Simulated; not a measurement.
Nearest-neighbour hop of N vacancy in rock-salt TiN, neutral cell

Consider N vacancy in rock-salt TiN, neutral cell. The numbers are results of PBE, PAW (plane waves to 420 eV), not measurements.

Cell of 64 host sites held at the relaxed PBE lattice; a 3×3×3 k-point mesh shifted by half a step; Fermi-Dirac width 0.10 eV, spin-restricted; finite-size errors left in. No zero-point or tunnelling terms. Forms of the defect that were not tried may lie lower.

Barriers: single points on a 4×4×4 k-point mesh shifted by half a step at the bands' geometries.

| Route | Start site over the lowest site run (eV) | Hop (Å) | Forward barrier (eV) | Backward barrier (eV) | Neighbours at the start | Neighbours at the saddle | Saddle order | Forward, on the band's own sampling (eV) |
|---|---|---|---|---|---|---|---|---|
| a nearby N atom hops onto the vacant site | 0.00 | 2.98 | 3.52 | 3.52 | 4 Ti at 2.11, 2 Ti at 2.13 Å | 2 Ti at 1.82, 2 Ti at 2.16 Å | not checked, on a symmetry element | 3.54 |

Paths come from CI-NEB runs.  A band can be held on a symmetry element, so unchecked saddle points there may be too high.

The whole set of runs took roughly 9 core-hours.
